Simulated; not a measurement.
## Ce under a change: Ba on a Ce site

The parent structure is a 12-atom supercell of Ce in the fcc (Cu type) structure (space group Fm-3m, No. 225; a = 4.732 Å) at its relaxed geometry.

One thing is altered: a neutral Ba on a Ce site, atoms relaxed at fixed cell, starting from a slightly rattled geometry.

Level of theory: DFT with PBE, PAW potentials and a 420 eV plane-wave cutoff, without spin-orbit coupling. Γ-centred 6×4×6 mesh, Fermi–Dirac width 0.05 eV.

- Pressure: 1.5 GPa (base -0.1 GPa)
- Mean distance from the defect site to its nearest host atoms: 3.38 Å (base 3.35 Å)

Final structure:

```
BaCe11
1.0
    0.00000     4.73206     4.73206
    4.73206    -4.73206     4.73206
    4.73206     4.73206     0.00000
Ba Ce
1 11
Direct
  0.00123   0.00022   0.99844
  0.00027   0.00023   0.49895
  0.16960   0.33820   0.16744
  0.16964   0.33824   0.66116
  0.33422   0.67410   0.33201
  0.33833   0.66226   0.82998
  0.50078   0.00029   0.99902
  0.50081   0.00023   0.49849
  0.66339   0.33821   0.16749
  0.66753   0.32646   0.66545
  0.83210   0.66225   0.33622
  0.83214   0.66230   0.82991
```

Other magnetic orders, which the real material may have, were not ruled out. Open 4f shells without U are poorly described, and the f state was not checked. The cell is small, so the values are those of an ordered compound at a high defect concentration; dilute-limit values will differ. Starting moments died away, wholly or in part, for Ba on a Ce site and the base; another magnetic solution may exist. Spin-polarised in the final run: Ba on a Ce site; the other runs are not. The defect cell is spin-polarised and ends with 0.0 μB.
